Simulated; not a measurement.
**PtS2: strain along the normal**

PtS2 (1T layered, P-3m1, 16.029 Å³/atom at rest, c along z) under an equal strain ε in the (0001) plane with the normal axis free, as in a coherent film. PBEsol-D3(BJ) in a plane-wave DFT program (PAW, default set), 420 eV, 19×19×13 Γ-centred mesh, Fermi-Dirac smearing 0.10 eV; ions are relaxed within the symmetry of each cell. This level overbinds the layers: c at rest is only 4.38 Å, far shorter than in real PtS2, which is a semiconductor. The response below is that of this collapsed, strongly coupled stack, not of the real layered crystal.

Here s stands for strain and y for normal strain.

```csv
strain (%),normal strain (%)
-1.50,1.76
-1.00,1.15
-0.50,0.55
0.00,0.00
0.50,-0.55
1.00,-1.10
1.50,-1.63
3.00,?
```

The 7 complete rows are fitted with a straight line, y against s. Means: s 0, y 0.026. About the means, the sum of products is -7.8850 and the sum of squares of s is 7.0000; the slope is their ratio. Least squares gives y = 0.026 - 1.1264·s. Residuals (row less fit): 0.044, -0.002, -0.039, -0.026, -0.013, 0.000, 0.034; standard error 0.033 (degrees of freedom: 5). The slope, -1.13 ± 0.01, is the elastic response of the normal axis, −2C13/C33, in the collapsed structure.

Task: Predict the withheld y at s = 3.00 from the fit, and compare with the calculation.

Result: y = 0.026 - 1.1264 × 3.0 = -3.353%. The calculation gives -3.17%, 0.183% above the prediction (3.7 % of the range of y with this row included). The row lies outside the fitted rows, so this is an extrapolation. From the scatter of the fitted rows alone, a prediction at this place has a standard error of 0.052%, so the miss is 3.5 times that.

One order more, fitted to all 13 runs of the series, follows each within 0.04, so the miss is the next term of a smooth law. This level leaves no gap over 0.05 eV at strain -1.50, -1.00, -0.50, 0.00, 0.50, 1.00, 1.50, 3.00, where the mesh may be coarse. Rows are the converged runs of the series near zero and its far end; series whose fitted rows scatter by over a few per cent of the range, as at a crossing or softening among them, aren't shown in this form. Most that stay on the fit to the last digits aren't either.
